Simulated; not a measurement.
The reference is PbS in the rock salt structure (space group Fm-3m, No. 225; a = 6.0087 Å). Axes: x, y, z lie along the cube axes.

Level of theory: PBE (PAW, without spin-orbit coupling).

For the base:

```
Item       Result
--------  -------
Band gap  0.49 eV
```

The change: a free-standing slab of 1 layer (2 atoms, 2 a layer) is cut normal to the z axis, with 15 Å of vacuum and the in-plane cell held at bulk; forces were under the threshold from the start, so the atoms kept their bulk positions.

Q: What happens to the band gap?

A: The band gap rises by 0.18 eV to 0.67 eV.

Q: Predict the new gap character.

A: The gap character is direct at X.

With Pb present, leaving out spin-orbit coupling can change the band edges. Stability against distortions was not tested. k-point labels follow each cell's own Brillouin zone.
